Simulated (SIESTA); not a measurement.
Band structure of FeAl (P1, 2 atoms in the cell).

```yaml
crystal:
  lattice:
    - [2.91000, 0.00000, 0.00000]
    - [0.00000, 2.91000, 0.00000]
    - [0.00000, 0.00000, 2.91000]
  atoms:
    - { symbol: Al, position: [0.50361, 0.49765, 0.50212] }
    - { symbol: Fe, position: [0.99639, 0.00235, 0.99788] }
```

Method: GGA PBE, numerical atomic orbitals DZP, PseudoDojo PBE standard norm-conserving potentials (rewritten from UPF to PSML) (SIESTA 5.4.2).

Settings: XC.functional = GGA; XC.authors = PBE; potentials = PseudoDojo PBE standard; PAO.BasisSize = DZP; PAO.EnergyShift = 0.005 Ry; MeshCutoff = 300 Ry; kgrid.MonkhorstPack = 10 10 10; OccupationFunction = FD; ElectronicTemperature = 1160.45 K; MaxSCFIterations = 150; SCF.Mixer.Method = Broyden; SCF.Mixer.Weight = 0.1; SCF.Mixer.History = 6; SCF.DM.Tolerance = 1.0E-04.

The starting cell has typed, rounded lattice constants, without a prior relaxation at this level. Its atoms were displaced at random from the sites of space group no. 221. Spin polarisation is off. Values carry the incompleteness of an atom-centred basis.

Levels in eV from the Fermi level, bands 6 to 11:
| point | 6 | 7 | 8 | 9 | 10 | 11 |
|---|---|---|---|---|---|---|
| Γ | -2.15 | -2.15 | 0.12 | 0.12 | 0.12 | 6.32 |
| X | -5.83 | -1.48 | -0.83 | -0.83 | 0.24 | 1.15 |
| M | -2.25 | -2.04 | -2.03 | -0.59 | -0.59 | 0.75 |
| R | -3.21 | -3.21 | 0.79 | 0.79 | 2.97 | 2.97 |

Bands cross the Fermi level along this path, so the cell is metallic at this level.

Higher empty bands are left out: an atom-centred basis made for the valence describes them poorly.
